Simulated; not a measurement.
Given:

```
B12N11
1.0
    3.74977    -2.16493    -6.41293
   -3.74977     6.49480     0.00000
    3.74977    -2.16493     6.41293
B N
12 11
Direct
  0.03358   0.32428   0.28165
  0.03210   0.65784   0.28351
  0.03210   0.99111   0.28351
  0.53165   0.32428   0.78358
  0.53351   0.65784   0.78210
  0.53351   0.99111   0.78210
  0.96401   0.35066   0.71401
  0.96401   0.66070   0.71401
  0.96251   0.00418   0.71251
  0.46279   0.33648   0.21279
  0.46279   0.67244   0.21279
  0.49713   0.03880   0.24713
  0.79791   0.66658   0.54791
  0.79791   0.01258   0.54791
  0.29729   0.33895   0.04729
  0.30463   0.68691   0.05463
  0.30463   0.00568   0.05463
  0.20084   0.32430   0.44795
  0.20084   0.65783   0.44795
  0.19723   0.99100   0.45144
  0.69795   0.32430   0.95084
  0.69795   0.65783   0.95084
  0.70144   0.99100   0.94723
```

Spin-polarised, with starting moments of sign B0 B0 B0 B0 B0 B0 B+ B+ B0 B0 B0 B+ N0 N0 N0 N0 N0 N0 N0 N0 N0 N0 N0.

The values are results of PBEsol-D3(BJ), no SOC, earlier PAW set, not measurements. k-mesh 6×6×6 (Γ-centred); smearing 0.01 eV (Fermi–Dirac).

Q: What pressure does the calculation give?

A: -7.2 GPa.

Q: Predict the gap of the supercell.

A: Zero.

Other magnetic orders, which the real material may have, were not ruled out. In so small a cell the defect repeats every few ångströms: this is an ordered compound, not a dilute defect. The mesh was chosen for an insulator and is coarse for the gapless case. The defect started on the symmetric site and kept its symmetry, so it may sit on a saddle. Seeded moments were not kept for N vacancy. The cell was made from BN in the h-BN type structure (space group P6_3/mmc, No. 194; layered, stacked along the Cartesian z axis) by this change: N vacancy. The defect cell is spin-polarised and ends with 0.0 μB.
